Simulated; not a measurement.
zinc blende ZnSe, (110) cell, strained to ZnS (held in plane at the lattice of ZnS): strain -5.04 and -5.05 % in plane, +4.26 % along the normal after relaxing.

```yaml
crystal:
  lattice:
    - [3.84930, 0.00000, 0.00000]
    - [0.00000, 5.44334, 0.00000]
    - [0.00000, 0.00000, 4.22644]
  atoms:
    - { symbol: Zn, position: [0.00000, 0.99070, 0.00000] }
    - { symbol: Se, position: [0.50000, 0.25930, 0.00000] }
    - { symbol: Zn, position: [0.50000, 0.49070, 0.50000] }
    - { symbol: Se, position: [0.00000, 0.75930, 0.50000] }
```

Methods: PBE (plane waves to 420 eV, PAW); r2SCAN (plane waves to 500 eV, PAW); PBE with spin-orbit coupling (plane waves to 420 eV, PAW); HSE06 (plane waves to 420 eV, PAW); HSE06 with spin-orbit coupling (plane waves to 420 eV, PAW). Geometries and values that name no level are of the first. Values not marked SOC have no spin–orbit coupling; PBE gaps are too small against experiment. Its k-point mesh 8×6×7, Fermi–Dirac width 0.01 eV. HSE06 ran on meshes of its own (5×4×5, 5×3×4); its edges and gaps are taken over the mesh and over extra points off it, mostly where PBE has its edges.

All levels ran on one geometry.

| level | mesh | gap (eV) | valence edge over the mean potential (eV) | conduction edge (eV) |
|---|---|---|---|---|
| PBE | 8×6×7 | 1.07 | 2.13 | 3.20 |
| r2SCAN | 8×6×7 | 1.62 | 1.83 | 3.45 |
| HSE06 | 5×4×5 | 2.16 | 1.50 | 3.66 |
| PBE+SOC | 8×6×7 | 1.00 | 2.20 | 3.20 |
| HSE06+SOC | 5×3×4 | 2.08 | 1.59 | 3.67 |
